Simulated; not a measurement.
An input for TiS2 alone, frozen as in the stack (TiS2 octahedral (1T)):

Input:
```yaml
crystal:
  lattice:
    - [3.371984317, 0.0, 0.0]
    - [-1.685992159, 2.92022408, 0.0]
    - [0.0, 0.0, 26.82]
  atoms:
    - { symbol: S, position: [0.666666667, 0.333333333, 0.57306574] }
    - { symbol: Ti, position: [0.333333333, 0.666666667, 0.626639814] }
    - { symbol: S, position: [0.0, 0.0, 0.680225285] }
  symmetry: { detect: true }
basis:
  ecutwfc: 420
  ecutrho_ratio: 4
  xc_grid: 2
kpoints:
  mp_grid: { grid: [15, 15, 1] }
hamiltonian:
  xc: pbe
  dispersion: none
  pseudopotentials: { kind: paw }
scf:
  n_extra_bands: 13
  occupations: { method: fermi_dirac, width: 0.05 }
output:
  forces: true
  eigenvalues: true
efield:
  axis: 3
  dipole_correction: true
```

Calculation: PBE (plane waves to 420 eV, PAW). Spin–orbit coupling is left out; the runs are not spin-polarised. Its k-point mesh 15×15×1, Fermi–Dirac width 0.05 eV. A dipole correction is on.

What does the end of the output print (band table and long remarks left out, numbers rounded to eight decimals)?


```
SCF converged after 8 iterations
an eigenvalue changed by more than its tolerance at an iteration that met the thresholds in force, so the SCF went on 1 time …
Free energy (F): -4307.684830 eV
Harris-Foulkes:  -4307.684830 eV  (|F-HF|=1.35e-8)
Internal energy: -4307.681627 eV  (E = F + TS)
E sigma→0 (E₀):  -4307.683228 eV
Entropy (-TS):   -0.003204 eV (-1.068 meV/atom)
Fermi energy:    -2.838531 eV
Dipole field:    D = -0.000035 V/Å  (p = -0.000051 e·Å, saw-weighted, corrected)
Work function:   Φ+ = 5.7829 eV   Φ− = 5.7819 eV
Levels:          The Fermi level and band energies are counted from a zero that moves with the ramp; work functions are not
--- Per-component energies (eV) ---
  E_band       = -469.259488
  E_kinetic    = 485.519437
  E_local      = -18412.525111  (includes V_loc(G=0)·N_el)
  E_nonlocal   = 62.696155
  E_hartree    = 8935.671946
  E_xc         = -292.443549
  E_vxc        = -297.754566  (∫ρ·V_xc dr)
  E_paw        = -2246.823810  (= ΣΔE_a)
  E_vpaw       = -178.540778  (= ΣTr[D̂ρ^β])
  E_aug_tail   = 0.000136  (compensation charges beyond the density's cutoff)
  E_efield     = 0.000000  (sawtooth field / dipole correction)
  E_vefield    = 0.000000  (∫n·V_field dr)
  E_ewald      = 7160.223169
  E_smearing   = -0.003204  (= −TS)
  E_closure    = 0.000000  (closes the sum)
  Σ components = -4307.684830   (vs F -4307.684830, Δ=0.00e0)
--- Forces (eV/Å), atoms counted from 1 ---
  atom   1  S      0.00000000    0.00000000    -0.00066405
  atom   2  Ti     0.00000000    0.00000000     0.00225636
  atom   3  S      0.00000000     0.00000000    -0.00158640
  max |Σ_I F_I| component: 5.91e-6 eV/Å
```

Cost: around 9 core-seconds (rough).
